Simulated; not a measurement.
```yaml
crystal:
  lattice:
    - [4.40354, 0.00000, 0.00000]
    - [0.00000, 4.40354, 0.00000]
    - [0.00000, 0.00000, 36.61580]
  atoms:
    - { symbol: Al, position: [0.00000, 0.00000, 0.99680] }
    - { symbol: Sb, position: [0.50000, 0.00000, 0.03909] }
    - { symbol: Al, position: [0.50000, 0.50000, 0.08142] }
    - { symbol: Sb, position: [0.00000, 0.50000, 0.12391] }
    - { symbol: Al, position: [0.00000, 0.00000, 0.16634] }
    - { symbol: Sb, position: [0.50000, 0.00000, 0.20880] }
    - { symbol: Al, position: [0.50000, 0.50000, 0.25126] }
    - { symbol: Sb, position: [0.00000, 0.50000, 0.29371] }
    - { symbol: Al, position: [0.00000, 0.00000, 0.33617] }
    - { symbol: Sb, position: [0.50000, 0.00000, 0.37861] }
    - { symbol: Al, position: [0.50000, 0.50000, 0.42110] }
    - { symbol: Sb, position: [0.00000, 0.50000, 0.46342] }
    - { symbol: Al, position: [0.00000, 0.00000, 0.50571] }
    - { symbol: As, position: [0.50000, 0.00000, 0.54119] }
    - { symbol: In, position: [0.50000, 0.50000, 0.58367] }
    - { symbol: As, position: [0.00000, 0.50000, 0.62552] }
    - { symbol: In, position: [0.00000, 0.00000, 0.66744] }
    - { symbol: As, position: [0.50000, 0.00000, 0.70933] }
    - { symbol: In, position: [0.50000, 0.50000, 0.75126] }
    - { symbol: As, position: [0.00000, 0.50000, 0.79318] }
    - { symbol: In, position: [0.00000, 0.00000, 0.83507] }
    - { symbol: As, position: [0.50000, 0.00000, 0.87700] }
    - { symbol: In, position: [0.50000, 0.50000, 0.91885] }
    - { symbol: As, position: [0.00000, 0.50000, 0.96133] }
```

Level of theory: PBE (plane waves to 420 eV, PAW). Spin–orbit coupling is left out; with elements this heavy it can move edges by tenths of an eV. Its k-point mesh 7×7×1, Fermi–Dirac width 0.01 eV.

Question: This cell holds two materials in layers. Name them, and give its gap.

Answer: A (001) superlattice of 6 double layers of AlSb and 6 of InAs (both in the zinc blende type), in-plane lattice that of AlSb; the first cation plane of InAs is replaced by that of AlSb, so both interfaces are alike; the cell holds Al7Sb6As6In5.
The strain of bulk InAs held on this lattice, in plane and along the normal is +0.66 %, then -0.79 % and the PBE gap of the superlattice over the mesh and listed points off it comes out as 0.33 eV.
